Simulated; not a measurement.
# O on the (0001) surface of alpha quartz (every outer O closed by H; a constructed slab, bottom: O), one in a cell of 22 Å², started at the site 'top H'

Host crystal: alpha quartz, with a band gap (PBE, scalar-relativistic without spin-orbit coupling).

All values below come from r2SCAN, at the PBE geometry and the start's symmetry (plane waves to 500 eV, PAW).

Set-up: 22 atoms, 9.4 Å thick at the start with caps and adatoms under the adsorbate (thin: gaps and levels are the slab's own); mesh 5x5x1; 0.01 eV smearing; dipole correction on; single point; no symmetry held, on the structure that PBE left; spin-polarised, no spin-orbit, no U, no dispersion correction. The starting moment vanished. The program's check for a lower electronic state was not made. At the end it is bonded to O. In PBE it is, or lies within 0.03 eV of, the lowest of the starts that converged; the order may differ at this level.

* **energy of the end state, in which the adsorbate took H from a surface OH and bound to its O, giving a hydroperoxo group Si–O–O–H (O–O 1.48 Å), against ½ O2(g) at the same level**: 1.22 eV
* **gap of the slab on its k-mesh**: 5.32 eV
* **highest filled level below the top vacuum level**: 8.18 eV
* **change of the step from the bottom to the top vacuum level, against the clean slab**: 0.80 eV
* **height of the binding atom over the mean of the host atoms within 0.3 Å of the top one (the H it took not counted)**: 0.819 Å
* **magnetic moment of the cell**: 0.00 μB
* **caution**: the clean host was not checked against rearrangement in a larger or rattled cell
* **note**: in the relaxation the adsorbate left its starting site by 0.9 Å
* **cost**: very roughly 10 core-minutes

A negative adsorption energy means that the adsorbate is more stable on the surface than in its reference.
